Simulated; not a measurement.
**GaP: strain along the normal**

GaP (zinc blende, F-43m, 19.589 Å³/atom at rest) under an equal strain ε in the (001) plane with the normal axis free, as in a coherent film. LDA in a plane-wave DFT program (PAW, default set), 420 eV, 11×11×11 Γ-centred mesh, Fermi-Dirac smearing 0.05 eV; ions are relaxed within the symmetry of each cell.

Here s stands for strain and y for normal strain.

| strain (%) | normal strain (%) |
|---|---|
| -1.50 | 1.33 |
| -1.00 | 0.89 |
| -0.50 | 0.44 |
| 0.00 | 0.00 |
| 0.50 | -0.46 |
| 1.00 | -0.91 |
| 1.50 | -1.36 |
| 3.00 | ? |

Taking a straight line for y over the 7 complete rows: Means: s 0, y -0.010. About the means, the sum of products is -6.2850 and the sum of squares of s is 7.0000; the slope is their ratio. Least squares gives y = -0.010 - 0.8979·s. Residuals (row less fit): -0.007, 0.002, 0.001, 0.010, -0.001, -0.002, -0.003; standard error 0.006 (degrees of freedom: 5). The slope, -0.90 ± 0.00, is the elastic response of the normal axis, −2C12/C11 for this plane.

**Question.** Predict the withheld y at s = 3.00 from the fit, and compare with the calculation.

**Answer.** y = -0.010 - 0.8979 × 3.0 = -2.704%. The calculation gives -2.76%, 0.056% below the prediction (1.4 % of the range of y, this row included). The row lies outside the fitted rows, so this is an extrapolation. The fitted rows stray from the line by at most 0.010, partly by rounding and partly because the curve bends slightly.

One order more, fitted to all 13 runs of the series, follows each within 0.01, so the miss is the next term of a smooth law. Rows are the converged runs of the series near zero and its far end; series whose fitted rows scatter by over a few per cent of the range, as at a crossing or softening among them, aren't shown in this form. Most that stay on the fit to the last digits aren't either.
